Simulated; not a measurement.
Consider this model of molten Si$_{20}$Hf$_{4}$O$_{48}$. The frame is taken from the liquid, at a set temperature of 3400 K (mean kinetic temperature of the stretch 3487 K), run with the CHGNet potential and a short-range wall. O atoms were pushed apart under 1.9 Å during the dynamics, to hinder bonds among them. The volume is set by the preparation, not predicted. It is a model cell: composition and starting density were chosen by hand, and all elements were melted together. The stretch lasted under a few ps.

```
HfO12Si5
1.0
   10.06518     0.00000     0.00000
    0.00000    10.06518     0.00000
    0.00000     0.00000    10.06518
Si Hf O
20 4 48
Direct
  0.18005   0.90214   0.10074
  0.18865   0.35890   0.11723
  0.27019   0.70111   0.74786
  0.58867   0.18024   0.41107
  0.28211   0.41542   0.84639
  0.68897   0.27736   0.69336
  0.72520   0.27967   0.09541
  0.06178   0.82011   0.37274
  0.60506   0.65664   0.32012
  0.76874   0.70261   0.14050
  0.83116   0.33366   0.46051
  0.91342   0.47842   0.23223
  0.51712   0.96552   0.80410
  0.74958   0.98357   0.01117
  0.85191   0.79779   0.57793
  0.07680   0.12958   0.52783
  0.60858   0.43480   0.90643
  0.27608   0.94484   0.82493
  0.87625   0.02750   0.75510
  0.57300   0.89736   0.49465
  0.66468   0.59567   0.65582
  0.38160   0.47880   0.56747
  0.27146   0.60870   0.24640
  0.27303   0.11761   0.30896
  0.19647   0.72830   0.39812
  0.23220   0.31657   0.96432
  0.54009   0.52306   0.46651
  0.23486   0.37210   0.68701
  0.59902   0.34151   0.08227
  0.76745   0.69023   0.29734
  0.58469   0.42852   0.70457
  0.27846   0.52456   0.41442
  0.91907   0.81073   0.43464
  0.97818   0.07097   0.63936
  0.48716   0.75084   0.26173
  0.54925   0.94361   0.65718
  0.69275   0.29685   0.85677
  0.23102   0.74844   0.09158
  0.29008   0.01179   0.12733
  0.39761   0.07934   0.80249
  0.17831   0.21705   0.19198
  0.70487   0.57734   0.87752
  0.67895   0.78696   0.54289
  0.30454   0.44306   0.14815
  0.65973   0.02599   0.44769
  0.87797   0.59544   0.11983
  0.72571   0.11722   0.07526
  0.56890   0.24442   0.56915
  0.07469   0.87075   0.22273
  0.05725   0.44337   0.20704
  0.21476   0.83831   0.70171
  0.18903   0.24519   0.53208
  0.68244   0.30437   0.34095
  0.43674   0.86276   0.43948
  0.13558   0.99645   0.41538
  0.75371   0.11244   0.72738
  0.82738   0.35441   0.62541
  0.15815   0.92608   0.94792
  0.41957   0.45656   0.91865
  0.77279   0.86784   0.12710
  0.87264   0.48673   0.37899
  0.39469   0.83933   0.86002
  0.93983   0.19048   0.44808
  0.88267   0.87571   0.71540
  0.85445   0.35729   0.14076
  0.86268   0.64463   0.62370
  0.87388   0.00930   0.91746
  0.45372   0.16729   0.32587
  0.63567   0.94712   0.91392
  0.60843   0.61441   0.12960
  0.23932   0.59352   0.85427
  0.39062   0.63043   0.68078
```

The numbers are results of PBE, scalar-relativistic without spin-orbit coupling (plane waves to 420 eV, PAW), not measurements. Sampling: the zone centre alone; Fermi-Dirac width 0.1 eV; no spin polarisation.

Q: What static pressure (without the ions' kinetic part) does the frame have on this sampling and cutoff?

A: 3.70 GPa

Q: What forces act on the atoms?

A: 
| atom | Fx | Fy | Fz |
|---|---|---|---|
| Si1 | 1.97 | -3.42 | 1.85 |
| Si2 | -4.40 | -3.74 | -0.59 |
| Si3 | 1.54 | -0.14 | 2.82 |
| Si4 | 1.04 | -0.69 | 1.92 |
| Si5 | -0.71 | 1.65 | -1.56 |
| Si6 | -0.18 | -1.94 | -0.80 |
| Si7 | 7.81 | -5.92 | 1.65 |
| Si8 | 6.13 | 2.57 | -0.77 |
| Si9 | -1.96 | -1.22 | -3.56 |
| Si10 | -4.90 | 0.50 | -1.82 |
| Si11 | 2.43 | -1.83 | -2.38 |
| Si12 | -2.38 | 0.94 | -5.28 |
| Si13 | -0.79 | -1.40 | 2.20 |
| Si14 | 2.15 | -3.50 | 0.38 |
| Si15 | -0.97 | -1.76 | 1.17 |
| Si16 | -0.41 | 1.21 | -2.32 |
| Si17 | -3.11 | 1.95 | 0.84 |
| Si18 | -1.18 | 0.40 | 2.21 |
| Si19 | 1.62 | 0.02 | 1.29 |
| Si20 | -1.47 | 3.48 | 2.51 |
| Hf21 | 2.45 | 1.34 | 1.39 |
| Hf22 | -2.99 | -3.98 | -1.14 |
| Hf23 | 1.63 | 4.30 | -2.35 |
| Hf24 | -0.38 | -3.85 | 0.75 |
| O25 | -4.21 | 1.88 | -0.18 |
| O26 | -3.32 | -0.24 | -0.63 |
| O27 | 4.52 | 3.20 | -1.72 |
| O28 | 3.30 | 2.97 | 4.33 |
| O29 | -8.34 | 5.78 | -3.13 |
| O30 | -2.51 | 0.46 | 4.91 |
| O31 | -0.77 | -0.86 | 0.67 |
| O32 | 1.12 | -2.80 | 2.53 |
| O33 | 0.11 | 1.14 | 0.77 |
| O34 | 2.78 | 0.28 | 1.78 |
| O35 | -0.83 | -1.94 | 1.09 |
| O36 | 0.62 | -0.57 | -1.37 |
| O37 | -0.26 | 0.86 | 1.63 |
| O38 | 0.69 | -1.93 | 1.84 |
| O39 | 0.75 | 0.77 | 3.21 |
| O40 | -2.46 | -1.43 | 0.91 |
| O41 | -2.20 | 2.78 | -1.12 |
| O42 | -2.17 | -1.85 | -1.61 |
| O43 | 2.56 | -2.08 | -0.03 |
| O44 | 4.54 | 3.91 | 2.32 |
| O45 | -0.24 | 2.38 | -1.93 |
| O46 | 2.98 | -0.73 | -0.74 |
| O47 | -0.62 | 5.81 | 3.54 |
| O48 | 1.12 | -0.94 | -0.56 |
| O49 | -2.55 | 1.00 | -1.46 |
| O50 | 7.36 | -0.53 | -1.49 |
| O51 | -1.59 | 2.76 | -0.36 |
| O52 | -0.60 | -4.04 | -2.89 |
| O53 | 1.97 | -1.92 | 2.57 |
| O54 | -1.60 | 0.59 | 0.44 |
| O55 | -1.25 | 0.92 | 2.41 |
| O56 | -3.87 | 3.82 | -2.02 |
| O57 | -2.02 | 0.12 | -1.34 |
| O58 | -0.32 | 1.94 | -5.96 |
| O59 | 5.73 | -0.81 | -1.27 |
| O60 | 0.17 | -0.66 | -1.80 |
| O61 | -1.19 | -2.97 | 4.72 |
| O62 | 1.65 | 0.12 | -0.55 |
| O63 | -2.52 | 3.79 | -1.57 |
| O64 | -1.07 | -2.84 | -1.75 |
| O65 | -1.08 | -2.23 | -0.65 |
| O66 | -1.82 | -1.19 | 0.36 |
| O67 | 2.77 | 0.25 | -0.91 |
| O68 | 2.20 | 0.94 | 0.81 |
| O69 | -3.67 | -0.78 | -2.18 |
| O70 | 3.25 | 0.60 | 1.10 |
| O71 | -2.92 | -1.72 | 0.94 |
| O72 | 2.89 | 1.00 | -2.05 |
(forces in eV/Å)
